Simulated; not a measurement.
A structure of Ir-slab on Ru-slab (a run towards one local minimum of the spacing) (facing atoms over hollows or bridges; layers strained to one cell) off equilibrium:

```yaml
crystal:
  lattice:
    - [2.66752, 0.00000, 0.00000]
    - [-1.33376, 2.31014, 0.00000]
    - [0.00000, 0.00000, 33.30600]
  atoms:
    - { symbol: Ru, position: [0.33333, 0.66667, 0.27022] }
    - { symbol: Ru, position: [0.66667, 0.33333, 0.33432] }
    - { symbol: Ru, position: [0.33333, 0.66667, 0.39843] }
    - { symbol: Ru, position: [0.66667, 0.33333, 0.46253] }
    - { symbol: Ir, position: [0.33333, 0.66667, 0.53008] }
    - { symbol: Ir, position: [0.00000, 0.00000, 0.59665] }
    - { symbol: Ir, position: [0.66667, 0.33333, 0.66322] }
    - { symbol: Ir, position: [0.33333, 0.66667, 0.72978] }
```

All values below come from PBE+D3(BJ) (plane waves to 420 eV, PAW). Scalar-relativistic, without spin–orbit coupling; the runs are not spin-polarised. Its k-point mesh 18×18×1, Fermi–Dirac width 0.05 eV. A dipole correction is on.

### Question
What forces act on the atoms (eV/Å, in the order given)?

### Answer
```
atom     Fx     Fy      Fz
----  -----  -----  ------
Ru1   0.000  0.000   0.444
Ru2   0.000  0.000  -0.445
Ru3   0.000  0.000   0.057
Ru4   0.000  0.000   0.362
Ir5   0.000  0.000  -0.822
Ir6   0.000  0.000   0.262
Ir7   0.000  0.000   0.200
Ir8   0.000  0.000  -0.056
```
